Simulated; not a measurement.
KF in the rock salt type, held in plane at the (001) lattices named and relaxed along the normal at PBE; tensile side. The lattices named are PBE ones of the rock salt type too, which for CdS is a high-pressure form. Left out are strains over 5 %, unequal in-plane strains and gaps under 0.1 eV.

All values below come from PBE (plane waves to 420 eV, PAW). Scalar-relativistic, without spin–orbit coupling; PBE gaps are too small against experiment.

```tsv
in-plane lattice of	in-plane strain (%)	PBE gap (eV)
ScAs	1.190	5.86
CdS	1.390	5.84
MgSe	1.620	5.82
LiBr	1.660	withheld
BaO	2.840	5.72
AgCl	3.540	5.66
```

Task: Fit y = a + b x to the rows shown by least squares, with x the second column and y the third, and predict the withheld row.

Result: The fit gives a = 5.958 and b = -0.0841, with a root-mean-square miss of 0.001 on the rows shown. At x = 1.660 it predicts 5.82; the run gives 5.82, a miss of 0.00.
